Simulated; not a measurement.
MgO under load (space group R-3m), r2SCAN, rigid bands run with an electronic-structure code. Condition of this run: biaxial stress in (111) of 3 GPa (compression positive) (the target of the relaxation). Band gap 5.71 eV, N_c = 5.84e18 cm⁻³ and N_v = 1.80e20 cm⁻³ at 300 K, conductivity masses of 0.375 mₑ (electrons) and 2.06 mₑ (holes). Take k_BT = 0.02585 eV.

Q: A film of it is 2 nm thick. Estimate the confinement energies in an infinite well.

A: ħ²π²/(2m t²) = 0.376 eV·nm²/(m/mₑ × t²) gives 251 meV for electrons and 45.6 meV for holes, so the gap would widen to about 6.01 eV. Finite barriers and nonparabolic bands lower this, and with several valleys or bands the heaviest mass along the normal sets the lowest level, not this average.

Q: Find the intrinsic carrier density and the intrinsic Fermi level.

A: n_i = √(N_c N_v) exp(−E_g/2k_BT) = 3.24e19 × exp(−110.44) = 3.5e-29 cm⁻³. The level lies (k_BT/2) ln(N_v/N_c) = 44 meV from mid-gap (positive towards the conduction band). Each 0.1 eV added to the gap lowers n_i by a factor of 6.9.

Q: What thermal injection velocity √(2k_BT/πm) limits a ballistic channel?

A: 8.79e6 cm/s for electrons and 3.75e6 cm/s for holes, a ratio of √(m_h/m_e) = 2.34, for dilute carriers.

Rigid bands with the computed gap; masses take one relaxation time for all states. Spin-orbit coupling is left out. Geometry: cell and atoms relaxed with PBEsol.
